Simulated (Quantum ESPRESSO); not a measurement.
Quantum ESPRESSO run on GaS (P6_3/mmc, 8 atoms in the cell): self-consistent single point.

Method: LDA (PZ), PSlibrary ultrasoft (LDA) pseudopotentials (plane waves; Quantum ESPRESSO).

```yaml
crystal:
  lattice:
    - [3.58500, 0.00000, 0.00000]
    - [-1.79250, 3.10470, 0.00000]
    - [0.00000, 0.00000, 15.50000]
  atoms:
    - { symbol: Ga, position: [0.33333, 0.66667, 0.17000] }
    - { symbol: Ga, position: [0.66667, 0.33333, 0.67000] }
    - { symbol: Ga, position: [0.33333, 0.66667, 0.33000] }
    - { symbol: Ga, position: [0.66667, 0.33333, 0.83000] }
    - { symbol: S, position: [0.33333, 0.66667, 0.60000] }
    - { symbol: S, position: [0.66667, 0.33333, 0.10000] }
    - { symbol: S, position: [0.33333, 0.66667, 0.90000] }
    - { symbol: S, position: [0.66667, 0.33333, 0.40000] }
```

Reference input (self-consistent single point, DFT, LDA (PZ), plane waves, GBRV 1.5 ultrasoft (LDA) pseudopotentials): ecutwfc = 50 Ry; ecutrho = 250 Ry; occupations = smearing; smearing = marzari-vanderbilt; degauss = 0.0099958 Ry; potentials = {Ga: ga_lda_v1.4.uspp.F.UPF, S: s_lda_v1.4.uspp.F.UPF}; K_POINTS = automatic 6 6 2 0 0 0; conv_thr = 1e-10 Ry; mixing_beta = 0.3. This run's input differs from it in these lines:

```diff
@@ -12,4 +12,4 @@
     ntyp = 2,
-    ecutwfc = 50,
-    ecutrho = 250,
+    ecutwfc = 70,
+    ecutrho = 420,
     occupations = 'smearing',
@@ -23,4 +23,4 @@
 ATOMIC_SPECIES
-Ga    69.7230  ga_lda_v1.4.uspp.F.UPF
-S     32.0600  s_lda_v1.4.uspp.F.UPF
+Ga    69.7230  Ga.pz-dn-rrkjus_psl.1.0.0.UPF
+S     32.0600  S.pz-n-rrkjus_psl.1.0.0.UPF
 CELL_PARAMETERS angstrom
```

Log, with long lists cut:

```
     Self-consistent Calculation

     iteration #  1     ecut=    70.00 Ry     beta= 0.30

     Threshold (ethr) on eigenvalues was too large:
     Diagonalizing with lowered threshold

     total energy              =    -749.50774774 Ry
     estimated scf accuracy    <       0.25778607 Ry

     iteration #  2     ecut=    70.00 Ry     beta= 0.30

     total energy              =    -749.52520960 Ry
     estimated scf accuracy    <       0.05727635 Ry

     iteration #  3     ecut=    70.00 Ry     beta= 0.30

     total energy              =    -749.53809271 Ry
     estimated scf accuracy    <       0.01784687 Ry

   [... 30 blocks of this kind left out ...]

     iteration # 34     ecut=    70.00 Ry     beta= 0.30

     total energy              =    -749.54241151 Ry
     estimated scf accuracy    <          4.4E-09 Ry

     iteration # 35     ecut=    70.00 Ry     beta= 0.30
     End of self-consistent calculation

     the Fermi energy is     6.8182 ev

!    total energy              =    -749.54241151 Ry
     estimated scf accuracy    <          4.2E-11 Ry
     smearing contrib. (-TS)   =       0.00000000 Ry
     internal energy E=F+TS    =    -749.54241151 Ry

     convergence has been achieved in  35 iterations

     Forces acting on atoms (cartesian axes, Ry/au):

     atom    1 type  1   force =     0.00000000    0.00000000    0.00878344
     atom    2 type  1   force =    -0.00000000   -0.00000000    0.00878344
     atom    3 type  1   force =     0.00000000    0.00000000   -0.00878344
     atom    4 type  1   force =    -0.00000000   -0.00000000   -0.00878344
     atom    5 type  2   force =    -0.00000000   -0.00000000    0.00741855
   [... lines left out ...]

     Total force =     0.022994     Total SCF correction =     0.000008

          total   stress  (Ry/bohr**3)                   (kbar)     P=      -26.61
  -0.00016078  -0.00000000   0.00000000          -23.65       -0.00        0.00
  -0.00000000  -0.00016078   0.00000000           -0.00      -23.65        0.00
   0.00000000   0.00000000  -0.00022107            0.00        0.00      -32.52

   JOB DONE.
```

The run converged in 35 iterations. Against the reference run the pressure goes from -3.00 to -2.66 GPa, the largest force goes from 0.236 to 0.226 eV/Å and the gap on the mesh goes from 1.397 to 1.380 eV. The full log also holds: “c_bands:  1 eigenvalues not converged”. The full log also holds: “c_bands:  2 eigenvalues not converged”.

The starting cell comes from a database of published, mostly measured structures (it also holds non-ambient and calculated ones), without a prior relaxation at this level.

Cost on one core of a shared machine: roughly 10 min.
